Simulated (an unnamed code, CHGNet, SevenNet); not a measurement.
## How the equilibrium lattice constant a of Cu2ZnSnSe4 (I-42m, No. 121) moves with the method

No measured value is used here.

| level (code) | value (Å) |
|---|---|
| CHGNet 0.3.0 (CHGNet) | (withheld) |
| CHGNet-r²SCAN (CHGNet) | 5.739 |
| SevenNet-0 (SevenNet) | 5.755 |
| LDA (unnamed code) | 5.597 |
| PBEsol (unnamed code) | 5.661 |

Task: Complete the blanks.

Result: 
- CHGNet 0.3.0 (CHGNet), value (Å): 5.792

The unnamed code's density-functional and Hartree–Fock values are scalar-relativistic unless marked +SOC, with PAW data made under PBE.

Machine-learned potentials (CHGNet 0.3.0, CHGNet-r²SCAN, SevenNet-0) are trained on DFT data, which may include these solids.

The unnamed code is a first-principles code.
